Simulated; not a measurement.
Rutile ZnF2 was calculated with PBE-D3(BJ) (plane waves, PAW).

Numerical settings: plane-wave cutoff 500 eV, 8×8×10 k mesh (along the axes of the cell as run), gaussian smearing 0.02 eV, scalar-relativistic PAW data made under PBE.

Cell (relaxed at this level):

```
ZnF2
1.0
    4.75832     0.00000     0.00000
    0.00000     4.75832     0.00000
    0.00000     0.00000     3.17043
Zn F
2 4
Cartesian
  0.00000   0.00000   0.00000
  2.37916   2.37916   1.58522
  1.44504   1.44504   0.00000
  3.82420   0.93412   1.58522
  0.93412   3.82420   1.58522
  3.31328   3.31328   0.00000
```

Q: What does this level give for the band gap?

A: 
band gap: 3.53 eV (on the SCF k mesh)

Measured, for comparison: band gap 7.5 ± 0.5 eV (temperature not stated, midpoint of the printed range; as tabulated in Kurzydłowski et al. (2020), arXiv:1912.01850). Computed (rounded) less measured: band gap not scored (a reference that its source doubts or gives as a wide range).

The computed numbers hold no vibrational or temperature effects.

The result took about 30 core-seconds (a rough figure).
